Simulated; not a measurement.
MgO under load (space group Immm), PBEsol, rigid bands. Condition of this run: uniaxial stress along [110] of -1 GPa (compression positive) (the target of the relaxation). Band gap 4.59 eV, N_c = 5.33e18 cm⁻³ and N_v = 1.81e20 cm⁻³ at 300 K, conductivity masses along [001], across the load axis, of 0.352 mₑ (electrons) and 2.28 mₑ (holes). Take k_BT = 0.02585 eV.

Question: What thermal injection velocity √(2k_BT/πm) limits a ballistic channel along [001]?

Answer: 9.07e6 cm/s for electrons and 3.56e6 cm/s for holes, a ratio of √(m_h/m_e) = 2.55, for dilute carriers.

Question: Find the intrinsic carrier density and the intrinsic Fermi level.

Answer: n_i = √(N_c N_v) exp(−E_g/2k_BT) = 3.11e19 × exp(−88.77) = 8.7e-20 cm⁻³. The level lies (k_BT/2) ln(N_v/N_c) = 46 meV from mid-gap (positive towards the conduction band). Each 0.1 eV added to the gap lowers n_i by a factor of 6.9.

Question: A film of it with its normal along [001] is 2 nm thick. Estimate the confinement energies in an infinite well.

Answer: ħ²π²/(2m t²) = 0.376 eV·nm²/(m/mₑ × t²) gives 267 meV for electrons and 41.2 meV for holes, so the gap would widen to about 4.90 eV. Finite barriers and nonparabolic bands lower this, and with several valleys or bands the heaviest mass along the normal sets the lowest level, not this average.

Rigid bands with the computed gap, which PBEsol puts far below the measured one, so that the real intrinsic density is lower by many orders of magnitude; masses take one relaxation time for all states. Spin-orbit coupling is left out.
